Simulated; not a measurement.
**Convergence series on a (001) slab of Cu (cut from a parent of space group no. 225; 6 atoms in the cell)**

```
Cu
1.0
    2.55846     0.00000     0.00000
   -2.55846     2.55846     0.00000
    0.00000     0.00000    20.94360
Cu
6
Cartesian
  0.00000   0.00000   7.78869
 -1.27923   1.27923   6.00001
  0.00000   0.00000  11.36620
 -1.27923   1.27923   9.57751
  0.00000   0.00000  14.94359
 -1.27923   1.27923  13.15491
```

Level of theory: PBE, PAW files (plane waves).

The starting cell comes from a database of computed structures (which also holds hypothetical and non-ambient phases and stackings), without a prior relaxation at this level. The slab is cut from that crystal, and its faces are unrelaxed. Its lattice was rescaled in the plane by a random factor within 2.5 % of one. Spin polarisation is off.

Held fixed: kpoints.mp_grid.grid = 12 12 1; hamiltonian.xc = pbe; hamiltonian.pseudopotentials = {kind: paw} (an earlier, softer set of the program's PAW files); scf.occupations.method = fermi_dirac; scf.occupations.width = 0.136 eV.

ΔF is the free energy per atom less that of the last row (16).

| basis.ecutrho_ratio | ΔF (meV/atom) | largest force (eV/Å) | iterations |
|---|---|---|---|
| 2 | -39.4 | 0.284 | 11 |
| 3 | -0.83 | 0.232 | 12 |
| 4 | -0.01 | 0.232 | 12 |
| 5 | 0.00 | 0.232 | 11 |
| 6 | 0.00 | 0.232 | 11 |
| 8 | 0.00 | 0.232 | 12 |
| 10 | 0.00 | 0.232 | 12 |
| 12 | 0.00 | 0.232 | 12 |
| 16 | 0.00 | 0.232 | 12 |

Energy within 10 meV/atom of the last row: from basis.ecutrho_ratio = 3 on; the one before it is off by 39 meV/atom.

Largest force within 0.005 eV/Å of the last row: from basis.ecutrho_ratio = 3 on; the one before it is off by 0.052 eV/Å. The value it settles on is 0.232 eV/Å at this level of theory and with the other settings as held.

Keys are those of the program.
